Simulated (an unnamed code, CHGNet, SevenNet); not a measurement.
**How the volume per atom of Ta2Si (I4/mcm, No. 140; start mp-2783) moves with the method**

No measured value is used here.

```json
[
 {"level (code)": "CHGNet 0.3.0 (CHGNet)", "value (Å³/atom)": "16.20"},
 {"level (code)": "CHGNet-r²SCAN (CHGNet)", "value (Å³/atom)": "16.01"},
 {"level (code)": "SevenNet-0 (SevenNet)", "value (Å³/atom)": "16.29"},
 {"level (code)": "LDA (unnamed code)", "value (Å³/atom)": "15.50"},
 {"level (code)": "PBE (unnamed code)", "value (Å³/atom)": "16.24"},
 {"level (code)": "PBEsol (unnamed code)", "value (Å³/atom)": "15.82"},
 {"level (code)": "PBE-D3(BJ) (unnamed code)", "value (Å³/atom)": "15.78"},
 {"level (code)": "PBE-D4 (unnamed code)", "value (Å³/atom)": "15.98"}
]
```

Density-functional levels without +SOC have no spin–orbit coupling. CHGNet 0.3.0, CHGNet-r²SCAN, SevenNet-0, LDA, PBE, PBEsol, PBE-D3(BJ), PBE-D4: the relaxation could not lower the start's symmetry, so the cell can be a saddle point above a distorted one. The unnamed code's density-functional and Hartree–Fock values are scalar-relativistic unless marked +SOC, with PAW data made under PBE.

Machine-learned potentials (CHGNet 0.3.0, CHGNet-r²SCAN, SevenNet-0) are trained on DFT data, which may include these solids.

A start named mp-… is a Materials Project structure, which can be a computed phase never made.

The unnamed code is a program for electronic structure.
